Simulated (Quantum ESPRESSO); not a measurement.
# Short convergence ladders for CdSe (P3m1, 4 atoms in the cell)

```
CELL_PARAMETERS angstrom
      4.28710     0.00000     0.00000
     -2.14355     3.71274     0.00000
      0.00000     0.00000     6.98897
ATOMIC_POSITIONS crystal
  Cd 0.66667 0.33333 0.50715
  Cd 0.33333 0.66667 0.00000
  Se 0.66667 0.33333 0.87600
  Se 0.33333 0.66667 0.37600
```

Base method: PBEsol, GBRV 1.5 ultrasoft (PBESOL) pseudopotentials (plane waves; Quantum ESPRESSO).

Base settings: ecutwfc = 40 Ry; ecutrho = 200 Ry; occupations = smearing; smearing = fd; degauss = 0.0036749 Ry; potentials = {Cd: cd_pbesol_v1.uspp.F.UPF, Se: se_pbesol_v1.uspp.F.UPF}; K_POINTS = automatic 3 3 2 0 0 0; conv_thr = 1e-10 Ry; mixing_beta = 0.4.

The count of work is k-points × plane waves × bands × iterations; it is no time. Core times come from one kind of shared machine, to one figure; runs under 30 s give none.

**Shifted k-point meshes**

Only quantities that move along the ladder and can be compared are tabulated.

```csv
K_POINTS,free energy less the last step's (meV/atom),pressure (GPa),largest difference of a force vector from the last step's (eV/Å),count of work / last,core time / last (rough)
automatic 2 2 1 1 1 1,-26.38,0.36,0.089,0.0044,–
automatic 3 3 2 1 1 1,-15.03,0.55,0.019,0.013,0.04
automatic 4 4 2 1 1 1,-3.14,0.67,0.009,0.022,0.04
automatic 5 5 3 1 1 1,-1.59,0.67,0.002,0.057,0.09
automatic 6 6 4 1 1 1,-0.42,0.68,0.001,0.100,0.1
automatic 8 8 4 1 1 1,-0.13,0.68,0.000,0.17,0.2
automatic 10 10 6 1 1 1,-0.02,0.68,0.000,0.39,0.4
automatic 14 14 8 1 1 1,0.00,0.68,0.000,1.0,1
```

Coarsest K_POINTS that holds the pressure within 0.1 GPa of the last step, with all finer ones: automatic 4 4 2 1 1 1, at 0.022 of the last step's count of work and about 0.04 of the last step's time; the step before is off by 0.13 GPa.

Coarsest K_POINTS that holds the free energy within 1 meV/atom of the last step, with all finer ones: automatic 6 6 4 1 1 1, at 0.100 of the last step's count of work and about 0.1 of the last step's time; the step before is off by 1.6 meV/atom.

Coarsest K_POINTS that holds the forces within 0.005 eV/Å of the last step, with all finer ones: automatic 5 5 3 1 1 1, at 0.057 of the last step's count of work and about 0.09 of the last step's time; the step before is off by 0.009 eV/Å.

**The width of Fermi-Dirac smearing**

The mesh stays at the base's, so the ladder's end is converged at best in this setting alone.

Only quantities that move along the ladder and can be compared are tabulated; the gap is left out on so coarse a mesh.

```csv
degauss,free energy less the last step's (meV/atom),pressure (GPa),largest difference of a force vector from the last step's (eV/Å)
0.073499 Ry,-363.59,3.99,0.066
0.036749 Ry,-46.28,1.72,0.023
0.0147 Ry,-5.24,1.26,0.014
0.0073499 Ry,-0.72,1.14,0.004
0.00147 Ry,0.00,1.10,0.000
```

Widest degauss that holds the pressure within 0.5 GPa of the last step, with all finer ones: 0.0147 Ry; the step before is off by 0.62 GPa.

Widest degauss that holds the forces within 0.02 eV/Å of the last step, with all finer ones: 0.0147 Ry; the step before is off by 0.023 eV/Å.

Widest degauss that holds the free energy within 2 meV/atom of the last step, with all finer ones: 0.0073499 Ry; the step before is off by 5.2 meV/atom.

On the base run: the starting cell has typed, rounded lattice constants, without a prior relaxation at this level. Its lattice was rescaled by up to half a per cent. One atom was moved a little off its site on purpose.
